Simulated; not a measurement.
V_N in the NiAs-type model of WN (P6_3/mmc) (start: the N site; 96-site cell, 4×4×3 shifted sampling), W-rich (Δμ(N) = -0.34 eV; only phases computed here count, gases as isolated molecules at 0 K). Level of theory: PBE, PAW (plane waves to 420 eV). In charge state 0 (not spin-polarised) the formation energy is 0.83 eV. The crystal has 4.90 × 10^22 N sites per cm³. Reference phases: N2 molecule in a box. The relaxation kept the symmetry of the site. The host isn't quite at rest in this cell, which can shift the formation energy.

Q: Estimate the equilibrium concentration at 900 K in the dilute limit, leaving out vibrational entropy and degeneracy.

A: kT = 0.0776 eV; c = N exp(−E_f / kT) = 4.90 × 10^22 × exp(−10.7) ≈ 1 × 10^18 cm^-3. An error of 0.2 eV in E_f moves this by a factor of 13.
